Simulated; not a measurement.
Take CsCl in the CsCl type structure (space group Pm-3m, No. 221; a = 4.205 Å) as the base. Axes: x, y, z lie along the cube axes.

Perturbation: the symmetric strain tensor [0.0024 0.0258 -0.0116; 0.0258 0.0312 -0.0086; -0.0116 -0.0086 0.0024]; the atoms relax in the strained cell.

Calculations: PBE, PAW, 420 eV (without spin-orbit coupling).

### Question
Give the band edges at the high-symmetry points of the new zone, measured from its valence-band maximum.

### Answer
```csv
point,valence edge (eV),conduction edge (eV)
Γ,0.00,4.83
X,-0.14,6.28
Y,-0.12,6.37
Z,-0.14,6.37
R,-0.89,7.76
T,-0.10,5.76
U,-0.02,5.76
V,-0.01,5.77
```

The gap is 4.83 eV, direct at Γ.

No phonon test of stability was made. k-point labels follow each cell's own Brillouin zone.
